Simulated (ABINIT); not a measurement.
Several settings converged on Ni (Fm-3m, 1 atom in the cell)

```xyz
1
Lattice="0.0000 1.7547 1.7547 1.7547 0.0000 1.7547 1.7547 1.7547 0.0000" Properties=species:S:1:pos:R:3 pbc="T T T"
Ni     0.0000     0.0000     0.0000
```
Moments meant for the start (each program seeds them in its own way; μB, in the order of the atoms Ni): 1.0.

Base method: PBE, norm-conserving pseudopotentials (PseudoDojo nc-sr-05 PBE standard) (plane waves; ABINIT 10.0.3).

Base settings: pseudos = [Ni.upf]; ecut = 49 Ha; ixc = 11; nsppol = 2; occopt = 7; tsmear = 0.00367493 Ha; ngkpt = 7 7 7; nshiftk = 1; shiftk = 0 0 0; potentials = PseudoDojo nc-sr-05 PBE standard.

The count of work is k-points × plane waves × bands × iterations; it is no time. 

**The k-point mesh at a smearing width of 0.02 eV**

In this ladder: tsmear = 0.00073499 Ha.

Only quantities that move along the ladder and can be compared are tabulated.

```csv
ngkpt,free energy less the last step's (meV/atom),pressure (GPa),net moment (μB/atom),count of work / last
6 6 6,-26.15,0.61,0.639,0.043
7 7 7,11.85,1.31,0.569,0.054
8 8 8,-1.20,1.74,0.699,0.071
12 12 12,-1.41,2.00,0.698,0.19
14 14 14,3.06,1.92,0.681,0.57
21 21 21,0.00,1.76,0.672,1.0
```

Coarsest ngkpt that holds the pressure within 0.5 GPa of the last step, with all finer ones: 7 7 7, at 0.054 of the last step's count of work; the step before is off by 1.2 GPa.

Coarsest ngkpt that holds the free energy within 5 meV/atom: not settled: the last two steps still differ by 3.1 meV/atom, over half the tolerance, so the ladder does not show it.

Coarsest ngkpt that holds the net moment within 0.02 μB/atom of the last step, with all finer ones: 14 14 14; the step before is off by 0.026 μB/atom.

**The width of Fermi-Dirac smearing**

In this ladder: occopt = 3; ngkpt = 12 12 12.

Narrow widths need finer meshes than wide ones, so the last steps can hold mesh noise.

Only quantities that move along the ladder and can be compared are tabulated; pressure and forces are left out, as mesh noise rules them at narrow widths.

The magnetic state is not the same in all runs (site moments differ, or a search went on to a lower state), so steps between rows are not convergence errors alone.

```tsv
tsmear	free energy less the last step's (meV/atom)	net moment (μB/atom)
0.0367493 Ha	-1944.27	0.000
0.0183747 Ha	-582.27	0.000
0.0110248 Ha	-209.93	0.000
0.00367493 Ha	0.00	0.662
```

Widest tsmear that holds the free energy within 5 meV/atom: not settled: the last two steps still differ by 210 meV/atom, over half the tolerance, so the ladder does not show it.

Widest tsmear that holds the net moment within 0.05 μB/atom: not settled: the last two steps still differ by 0.66 μB/atom, over half the tolerance, so the ladder does not show it.

**The SCF threshold**

In this ladder: tolvrs = default.

The mesh stays at the base's, so the ladder's end is converged at best in this setting alone.

Only quantities that move along the ladder and can be compared are tabulated.

| toldfe | free energy less the last step's (meV/atom) | pressure (GPa) | net moment (μB/atom) | count of work / last |
|---|---|---|---|---|
| 0.0037 Ha | 1.42 | 4.73 | 0.594 | 0.25 |
| 3.7e-05 Ha | 1.03 | 0.63 | 0.625 | 0.38 |
| 3.7e-07 Ha | 0.00 | 2.61 | 0.752 | 0.88 |
| 3.7e-09 Ha | 0.00 | 2.61 | 0.752 | 0.88 |
| 3.7e-12 Ha | 0.00 | 2.61 | 0.752 | 1.0 |

Coarsest toldfe that holds the net moment within 0.05 μB/atom of the last step, with all finer ones: 3.7e-07 Ha; the step before is off by 0.13 μB/atom.

Coarsest toldfe that holds the free energy within 0.5 meV/atom of the last step, with all finer ones: 3.7e-07 Ha; the step before is off by 1.0 meV/atom.

Coarsest toldfe that holds the pressure within 0.1 GPa of the last step, with all finer ones: 3.7e-07 Ha; the step before is off by 2.0 GPa.

On the base run: the starting cell has typed, rounded lattice constants, without a prior relaxation at this level. Its lattice was rescaled by up to half a per cent. With one magnetic atom in the cell only a parallel order is possible. Without a gap this mesh is coarse (it stands for a supercell whose shortest vector is 17 Å).

Left out of this page: 2 runs of the series outside the window shown, repeating another row's setting, or not comparable; 1 run of the series failed or unconverged.
